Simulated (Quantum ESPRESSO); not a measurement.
**One base run on FeCo (Pm-3m, 2 atoms in the cell) and variants with one to three settings moved**

```
FeCo
1.0
    2.77288     0.00000     0.00000
    0.00000     2.77288     0.00000
    0.00000     0.00000     2.77288
Fe Co
1 1
Direct
  0.00000   0.00000   0.00000
  0.50000   0.50000   0.50000
```
Moments meant for the start (each program seeds them in its own way; μB, in the order of the atoms Fe Co): 4.0 3.0.

Base run A: Quantum ESPRESSO 7.5 with PBE, PSlibrary ultrasoft (PBE) pseudopotentials, self-consistent single point.

Its settings: ecutwfc = 55 Ry; ecutrho = 330 Ry; occupations = smearing; smearing = fd; degauss = 0.0073499 Ry; nspin = 2; potentials = {Fe: Fe.pbe-n-rrkjus_psl.1.0.0.UPF, Co: Co.pbe-n-rrkjus_psl.1.0.0.UPF}; K_POINTS = automatic 12 12 12 0 0 0; conv_thr = 1e-10 Ry; mixing_beta = 0.2.

The starting cell comes from a database of computed structures (which also holds hypothetical and non-ambient phases and stackings), without a prior relaxation at this level. Its lattice was rescaled by a random factor within 2.5 % of one. The magnetic order is the one reached from the typed start; others were not searched systematically. In the base run, with a pressure of about 18 GPa the cell is away from its equilibrium volume at this level.

ΔF is the free energy per atom less that of run A. A dash stands where there is no value to compare (another energy zero or no entropy term, no result, no spin, no clean gap, or a mesh too coarse for one). Absolute energies have different zeros for different potentials, functionals, Hubbard and dispersion terms and are not compared across them.

```json
[
 {"run": "A", "change": "base", "ΔF (meV/atom)": "0.00", "pressure (GPa)": "17.72", "size of the net moment (μB/atom)": "2.21", "k-points": "84"},
 {"run": "B", "change": "vdw_corr: default → grimme-d3; dftd3_version: default → 4; dftd3_threebody: default → true [PBE-D3(BJ) with three-body term]", "ΔF (meV/atom)": "–", "pressure (GPa)": "12.64", "size of the net moment (μB/atom)": "2.21", "k-points": "84"},
 {"run": "C", "change": "ecutrho: 330 Ry → 660 Ry", "ΔF (meV/atom)": "0.04", "pressure (GPa)": "17.72", "size of the net moment (μB/atom)": "2.21", "k-points": "84"},
 {"run": "D", "change": "degauss: 0.0073499 Ry → 0.02205 Ry; K_POINTS: automatic 12 12 12 0 0 0 → automatic 13 13 13 0 0 0", "ΔF (meV/atom)": "-117.2", "pressure (GPa)": "16.01", "size of the net moment (μB/atom)": "2.00", "k-points": "84"},
 {"run": "E", "change": "degauss: 0.0073499 Ry → 0.0147 Ry", "ΔF (meV/atom)": "-38.3", "pressure (GPa)": "17.04", "size of the net moment (μB/atom)": "2.15", "k-points": "84"},
 {"run": "F", "change": "K_POINTS: automatic 12 12 12 0 0 0 → automatic 10 10 10 1 1 1", "ΔF (meV/atom)": "-1.33", "pressure (GPa)": "17.24", "size of the net moment (μB/atom)": "2.19", "k-points": "35"},
 {"run": "G", "change": "K_POINTS: automatic 12 12 12 0 0 0 → automatic 5 5 5 0 0 0", "ΔF (meV/atom)": "-24.5", "pressure (GPa)": "18.15", "size of the net moment (μB/atom)": "2.24", "k-points": "10"},
 {"run": "H", "change": "conv_thr: 1e-10 Ry → 0.0073 Ry [stops before self-consistency, so energy and pressure are not converged]", "ΔF (meV/atom)": "29.5", "pressure (GPa)": "56.84", "size of the net moment (μB/atom)": "2.25", "k-points": "84"},
 {"run": "I", "change": "input_dft: default → wc [Wu-Cohen GGA]", "ΔF (meV/atom)": "–", "pressure (GPa)": "8.34", "size of the net moment (μB/atom)": "2.21", "k-points": "84"},
 {"run": "J", "change": "mixing_ndim: default → 6", "ΔF (meV/atom)": "0.00", "pressure (GPa)": "17.73", "size of the net moment (μB/atom)": "2.21", "k-points": "84"},
 {"run": "K", "change": "conv_thr: 1e-10 Ry → 1e-09 Ry", "ΔF (meV/atom)": "0.00", "pressure (GPa)": "17.74", "size of the net moment (μB/atom)": "2.21", "k-points": "84"},
 {"run": "L", "change": "tot_magnetization: default → 9", "ΔF (meV/atom)": "6568.4", "pressure (GPa)": "152.88", "size of the net moment (μB/atom)": "4.50", "k-points": "84"},
 {"run": "M", "change": "mixing_beta: 0.2 → 0.5; mixing_mode: default → TF", "ΔF (meV/atom)": "0.00", "pressure (GPa)": "17.71", "size of the net moment (μB/atom)": "2.21", "k-points": "84"}
]
```

Run L against A: The free energy goes up by 6.57 eV/atom, the pressure goes from 17.72 to 152.9 GPa and the size of the net moment goes from 2.21 to 4.50 μB/atom.

Run D against A: The free energy falls by 117 meV/atom, the pressure goes from 17.72 to 16.01 GPa and the size of the net moment goes from 2.21 to 2.00 μB/atom.
